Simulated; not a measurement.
For ZrSi2 (Cmcm, No. 63), PBEsol (PAW) gives:

```
Quantity                             Result
---------------------------  --------------
equilibrium volume per atom   16.31 Å³/atom
enthalpy of formation        -0.761 eV/atom
```

Problem. What does HSE06 (plane waves, PAW) give for the same quantities?

Solution. 
- equilibrium volume per atom: 16.54 Å³/atom (increases by 1.4 %)
- formation enthalpy: -0.706 eV/atom (moves by +0.055 eV/atom)

For comparison: formation enthalpy -0.625 ± 0.02 eV/atom (measured, 298 K, copied from a table, unchecked, not corrected to a static lattice; as tabulated in Wang et al. (2021), doi:10.1038/s41598-021-94550-5).

Changes are worked out from the printed values.

Unless a cell is named, each level is at its own relaxed cell (PBEsol 16.31, HSE06 16.54 Å³/atom).

Caveats: hybrids on metals are sensitive to the k mesh and can open a false gap (HSE06); the relaxation could not lower the start's symmetry, so the cell can be a saddle point above a distorted one (PBEsol, HSE06). The program's density-functional and Hartree–Fock values are scalar-relativistic unless marked +SOC, with PAW data made under PBE.
